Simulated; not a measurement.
**Sensitivity of a calculation on CsSnI3 (Pm-3m, 5 atoms in the cell) to its settings**

```
CsSnI3
1.0
    6.41321     0.00000     0.00000
    0.00000     6.41321     0.00000
    0.00000     0.00000     6.41321
Cs Sn I
1 1 3
Direct
  0.50000   0.50000   0.50000
  0.00000   0.00000   0.00000
  0.50000   0.00000   0.00000
  0.00000   0.50000   0.00000
  0.00000   0.00000   0.50000
```

Base run A: PBE, PAW files, self-consistent single point.

Its settings: basis.ecutwfc = 420 eV; kpoints.mp_grid.grid = 3 3 3; hamiltonian.xc = pbe; hamiltonian.pseudopotentials = {kind: paw} (the program's default PAW files); scf.occupations.method = fermi_dirac; scf.occupations.width = 0.01 eV.

The starting cell comes from a database of computed structures (which also holds hypothetical and non-ambient phases and stackings), without a prior relaxation at this level. Its lattice was rescaled by a random factor within 2.5 % of one. The program's pressure includes its estimate of the finite-basis (Pulay) stress. A gap is left out here, as mesh or smearing make it unsure.

ΔF is the free energy per atom less that of run A. A dash stands where there is no value to compare (another energy zero or no entropy term, no result, no spin, no clean gap, or a mesh too coarse for one). Total energies depend on the potentials, the functional and any Hubbard or dispersion term, so they are compared only between runs that share all of them.

Runs:
- B: kpoints.mp_grid.grid: 3 3 3 → 10 10 10
- C: kpoints.mp_grid.grid: 3 3 3 → 2 2 2; hamiltonian.xc: pbe → pbe0 [PBE0]
- D: scf.convergence.dr2_threshold: default (1e-07 eV) → 1e-05 eV
- E: scf.mixing.algorithm: default (the program chose MSR1) → broyden; scf.mixing.beta: default → 1
- F: scf.mixing.preconditioner: default (the program chose Resta) → kerker; scf.mixing.q_tf: default → 0.5

```
run  ΔF (meV/atom)  pressure (GPa)  k-points
---  -------------  --------------  --------
A             0.00           -1.08         4
B             29.3           -0.83        56
C                –           -0.09         4
D             0.00           -1.08         4
E             0.00           -1.08         4
F             0.00           -1.08         4
```

Run C against A: The pressure goes from -1.08 to -0.09 GPa. Functional and k-mesh change together here, and neither mesh is converged (run B shows that the pressure depends on the mesh), so this shift can't be put down to PBE0 alone.

Run D against A: The free energy hardly moves (within 1 meV/atom) and the pressure stays at -1.08 GPa.

Keys are those of the program.
